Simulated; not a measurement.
Consider a (110) superlattice of 7 layers of GaAs and 7 of InP (both in the zinc blende type), in-plane lattice that of InP; the cell holds Ga7As7In7P7. Offsets are the edge of InP less that of GaAs.

Methods: PBE (plane waves to 420 eV, PAW); HSE06 (plane waves to 420 eV, PAW); HSE06 with spin-orbit coupling (plane waves to 420 eV, PAW). Geometries and values that name no level are of the first. Values not marked SOC have no spin–orbit coupling; PBE gaps are too small against experiment. Its k-point mesh 7×5×1, Fermi–Dirac width 0.01 eV. HSE06 ran on meshes of its own (4×3×1, 5×4×5, 4×3×4); its edges and gaps are taken over the mesh and over extra points off it, mostly where PBE has its edges.

**Question.** Predict its period, gap and band alignment.

**Answer.** 
- period: 28.73 Å
- in-plane lattice vector: 4.215 Å
- strain of bulk GaAs held on this lattice, in plane and along the normal: +3.74 and +3.66 %, then -1.51 %
- PBE gap of the superlattice over the mesh and listed points off it: under 0.05 eV
- HSE06 gap of the superlattice over the mesh and listed points off it: 0.71 eV
- HSE06+SOC gap of the superlattice over the mesh and listed points off it: 0.66 eV
- valence offset with the HSE06 line-up: -0.50 eV
- conduction offset with the HSE06 line-up: +0.40 eV
- valence offset (HSE06+SOC): -0.51 eV
- conduction offset (HSE06+SOC): +0.39 eV
- alignment (HSE06+SOC): type I (straddling)
